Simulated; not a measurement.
Surface: Si(100) 2x1 dimer surface, one row of 4 dimers, 5 layers, bottom layer H-capped and fixed, every top atom capped by H; cell 7.7 x 15.3 Å; two neighbouring H replaced by OH; about 5 Å thick over the host's atoms, 24 atoms held; the lower dihydride is canted and the layers over it are shifted sideways by a few tenths of an Å, alike in all states. Computed with PBE-D3(BJ) (plane waves to 420 eV, PAW). k mesh 2 x 1 x 1. Some slab states were started with spin and the others were run without it. No spin-orbit coupling. No Hubbard U. A thicker slab, a larger cell or a denser mesh can move such energies by a tenth of an eV or more. All energies are electronic energies at 0 K, without vibrations. Each state was relaxed from one prepared geometry.

End state of this step: the surface fragment of WF6 exchanges a second ligand with a neighbouring O-H group. Atoms near the product:

```csv
atom,x (Å),y (Å),z (Å)
H(60),1.137,12.108,9.013
H(61),-3.056,12.108,9.013
H(65),-0.962,11.818,10.424
W(a0),-0.958,8.183,10.108
F(a2),0.308,8.086,11.488
F(a3),-2.226,8.080,11.487
F(a4),-0.959,12.760,10.347
F(a5),-0.960,10.089,10.298
F(a6),-0.956,6.313,9.965
```

**Question.** What energy does it take to move HF into the gas, one a cell, with the surface relaxed behind it, and what are its closest contacts before it leaves?

**Answer.** 0.32 eV. Its closest contacts to the rest of the cell: H(65)...F(a5) 1.73 Å, H(65)...H(61) 2.54 Å, H(65)...H(60) 2.55 Å.
